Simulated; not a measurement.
Substrate model: beta-cristobalite SiO2(100) with geminal silanols, 2x2 cell, lowest Si atoms H-capped and held; cell 10.3 x 10.3 Å; in-plane lattice constant set by hand; about 5 Å thick over the host's atoms, 20 atoms held. Method: PBE-D3(BJ) (plane waves to 420 eV, PAW). Sampling: 1x1x1 k points. The slab states were run without spin polarisation. No spin-orbit coupling. Slab thickness, cell and mesh are as stated and are not converged limits. No zero-point or entropy terms are included. Each state was relaxed from one prepared geometry.

End state of this step: the surface fragment of SnCl4 exchanges a second ligand with a neighbouring O-H group. Atoms near the product:

| atom | x (Å) | y (Å) | z (Å) |
|---|---|---|---|
| O(38) | -1.014 | 0.650 | 6.860 |
| O(40) | 1.758 | 4.958 | 6.260 |
| H(41) | 0.606 | 3.558 | 9.293 |
| O(42) | -0.757 | 5.797 | 6.923 |
| H(43) | -0.788 | 5.109 | 7.623 |
| Sn(a0) | 2.974 | 5.564 | 7.648 |
| Cl(a1) | 2.894 | 3.982 | 9.361 |
| Cl(a3) | 2.315 | 7.622 | 8.532 |
| Cl(a4) | -0.686 | 3.467 | 9.133 |

Problem. What energy does it take to move HCl into the gas, one a cell, with the surface relaxed behind it, and what are its closest contacts before it leaves?

Solution. 0.33 eV. Its closest contacts to the rest of the cell: Cl(a4)...H(43) 2.23 Å, H(41)...Cl(a1) 2.33 Å, H(41)...H(43) 2.67 Å.

The cristobalite slab is an idealised model of a hydroxylated silica surface, not a relaxed bulk phase.
